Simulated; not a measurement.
Step 2 of the relaxation of extra hole seeded on O in monoclinic HfO2, charge +1: positions (Å) and forces (eV/Å). Level of theory: PBE, PAW (plane waves to 420 eV). Γ-point k-points, spin-polarised from a moment of 1 μB. The relaxation began from host sites, with small random moves. The hole did not stay on the seeded O: at the relaxed end it is spread over many O atoms, with about 0.03 μB on each, so no small polaron formed and the forces here mostly undo the random moves.

```
96
Lattice="10.3230 0.0000 0.0034 0.0000 10.4240 0.0000 -1.8001 0.0000 10.5525" Properties=species:S:1:pos:R:3:forces:R:3 pbc="T T T"
Hf     1.2384     0.1938     1.0785    0.1202    0.2904    0.0610
Hf     0.8731     2.3715     3.7281   -0.7515    0.1845    0.3326
Hf     3.5054     2.8239     1.5315   -0.2769   -0.0932    0.3048
Hf     3.0438     5.0232     4.1869   -0.4039   -0.4290   -0.2162
O     -0.4795     0.9375     4.4362    0.6378   -0.2034    0.4238
O      0.0355     1.6968     1.8432    0.0501   -0.0568   -0.2270
O      1.4545     3.8704     5.1321    0.0338    0.2372    0.5874
O      1.8793     3.9094     2.5559    0.1669    0.5674   -0.6258
O      2.3624     1.2699     2.7346    0.4365   -0.4142    0.1823
O      2.8421     1.3391     0.1177   -0.1273    0.0025   -0.1633
O      4.2163     3.5034     3.4492    0.2788   -0.1065   -0.0501
O      4.6847     4.3150     0.8009    0.0500    0.0963   -0.0065
Hf     0.3137     0.2228     6.3462    0.0801    0.1335    0.1648
Hf    -0.1097     2.4025     9.0388    0.2814   -0.5983   -0.5894
Hf     2.5805     2.8764     6.8162   -0.1262   -0.6963   -0.0640
Hf     2.1248     4.9881     9.4556    0.0129    0.1260    0.2222
O     -1.3159     0.8798     9.7086    0.0268    0.0148    0.3473
O     -0.8906     1.6985     7.1018   -0.1482    0.2577    0.0942
O      0.5423     3.8709    10.4528   -0.0207    0.0708   -0.0494
O      0.9872     3.9387     7.8198   -0.0360    0.1325   -0.2180
O      1.4182     1.2331     7.9637    0.2988    0.4178    0.8695
O      1.9353     1.3616     5.4243   -0.1723   -0.2027   -0.6527
O      3.3307     3.4985     8.7310   -0.1085    0.1159   -0.0817
O      3.8051     4.3370     6.0727   -0.1035   -0.0688    0.1531
Hf     1.2427     5.4368     1.1073    0.1852   -0.0764    0.3102
Hf     0.7744     7.6243     3.7576    0.1878   -0.1807   -0.3987
Hf     3.4795     8.0305     1.5328   -0.1855    0.1573   -0.0023
Hf     3.0409    10.1996     4.1851    0.0692    0.1755   -0.2412
O     -0.4116     6.1001     4.4747   -0.0381    0.1113    0.0389
O      0.0547     6.9486     1.8522   -0.1983   -0.1473   -0.1560
O      1.4770     9.0884     5.1530   -0.4455   -0.2293   -0.3290
O      1.8889     9.1622     2.4666    0.0508   -0.1488    0.4679
O      2.3680     6.4878     2.7591    0.1258   -0.0848    0.1298
O      2.8092     6.5540     0.1211    0.1682   -0.0462    0.0128
O      4.2318     8.7250     3.4349    0.0298   -0.2391   -0.1297
O      4.6719     9.5255     0.7775    0.0230   -0.0836    0.0787
Hf     0.3213     5.4144     6.3798    0.2356    0.0221   -0.0108
Hf    -0.1142     7.5926     9.0079    0.2014    0.2090    0.0944
Hf     2.5729     7.9997     6.8018   -0.1084    0.6359    0.2294
Hf     2.1245    10.1977     9.4380   -0.3130    0.1340   -0.5604
O     -1.3160     6.1150     9.7723   -0.1339   -0.0942   -0.1158
O     -0.8773     6.9133     7.1233   -0.0132   -0.0094   -0.0943
O      0.5418     9.0833    10.4090    0.0002   -0.0148   -0.0802
O      0.9717     9.1768     7.7359    0.0912   -0.6457    0.4128
O      1.4641     6.4710     8.0458    0.0643    0.0101   -0.1306
O      1.9226     6.5096     5.4094   -0.0219    0.3874    0.0084
O      3.3192     8.7053     8.6953    0.0457   -0.0879    0.0961
O      3.7506     9.5398     6.0741    0.2618   -0.1435    0.1637
Hf     6.3768     0.2093     1.0769    0.4900    0.1729    0.4989
Hf     5.9429     2.3987     3.7614    0.1013   -0.2549   -0.2180
Hf     8.6583     2.8180     1.5619   -0.3411   -0.2041    0.0537
Hf     8.2056     4.9681     4.1845   -0.1818    0.1078   -0.0802
O      4.7530     0.8884     4.4867   -0.1777    0.1172   -0.0248
O      5.2237     1.7169     1.8478   -0.4277    0.1038   -0.0666
O      6.6161     3.8778     5.1814   -0.0758    0.0143   -0.1827
O      7.0526     3.9251     2.5112    0.0943    0.2192    0.2852
O      7.5232     1.2661     2.7506   -0.0559    0.2186    0.1848
O      7.9872     1.3447     0.1535   -0.0304   -0.1858   -0.4124
O      9.4096     3.4778     3.4950   -0.0509    0.0812   -0.4132
O      9.8528     4.3299     0.8093   -0.0702   -0.1569    0.1778
Hf     5.4608     0.2249     6.4055    0.3699   -0.0387   -0.4351
Hf     5.0440     2.3910     9.0256    0.2122   -0.0813    0.0740
Hf     7.7136     2.8118     6.8298    0.1146   -0.1892   -0.1664
Hf     7.2934     4.9784     9.4638   -0.1984    0.1010    0.0286
O      3.8360     0.8970     9.7428    0.0429   -0.0407    0.0303
O      4.2733     1.7203     7.1356    0.0866    0.0380   -0.0538
O      5.7124     3.8587    10.4486    0.0404    0.1885   -0.0965
O      6.1529     3.9480     7.8064   -0.0466    0.0438    0.0472
O      6.6449     1.2797     8.0303   -0.2444   -0.1087    0.3352
O      7.0686     1.3315     5.4220   -0.0691    0.2953   -0.1567
O      8.4934     3.4833     8.7317   -0.0300    0.1758    0.0565
O      8.9416     4.3183     6.0933   -0.0317   -0.0428    0.0682
Hf     6.4058     5.4218     1.1073    0.0959   -0.0752   -0.0629
Hf     5.9410     7.5683     3.7285    0.4341    0.8605    0.2016
Hf     8.6342     8.0150     1.5308   -0.0982    0.3978    0.3537
Hf     8.1247    10.2216     4.1532    0.2740   -0.0111    0.1159
O      4.7657     6.1084     4.4878   -0.1470   -0.0621   -0.0473
O      5.1989     6.9214     1.8348    0.0106   -0.0335    0.0548
O      6.6142     9.1328     5.1103   -0.7435   -0.7542    0.4363
O      7.0794     9.1776     2.5398   -0.2491   -0.3420   -0.6158
O      7.5425     6.4721     2.7650    0.0156   -0.1102   -0.0524
O      7.9865     6.5448     0.1281    0.0047   -0.0677   -0.0053
O      9.4064     8.7386     3.4340    0.0485   -0.0713    0.1939
O      9.8350     9.5236     0.8084    0.0547    0.0465   -0.1709
Hf     5.5229     5.4414     6.3853    0.0951   -0.0284    0.0649
Hf     5.0427     7.5883     9.0211   -0.0554    0.0829   -0.0345
Hf     7.7309     8.0373     6.8294   -0.2691    0.2223   -0.3031
Hf     7.2812    10.1966     9.4546   -0.1793    0.2343    0.0073
O      3.8463     6.0987     9.7626   -0.0306    0.0332   -0.0809
O      4.3042     6.9241     7.1097    0.0322   -0.0044    0.0540
O      5.6986     9.0765    10.4412   -0.0445   -0.0856   -0.1604
O      6.1380     9.1679     7.7921    0.0746   -0.1738    0.1256
O      6.6375     6.4739     8.0607   -0.0191    0.0308   -0.1226
O      7.0951     6.5785     5.3918   -0.0448   -0.1470    0.1792
O      8.4886     8.7096     8.7436   -0.0539   -0.1114   -0.1646
O      8.8709     9.5405     6.0984    0.7923    0.2058   -0.0931
```

The cell's energy here lies 0.53 eV above the relaxed end, reached after 5 steps.
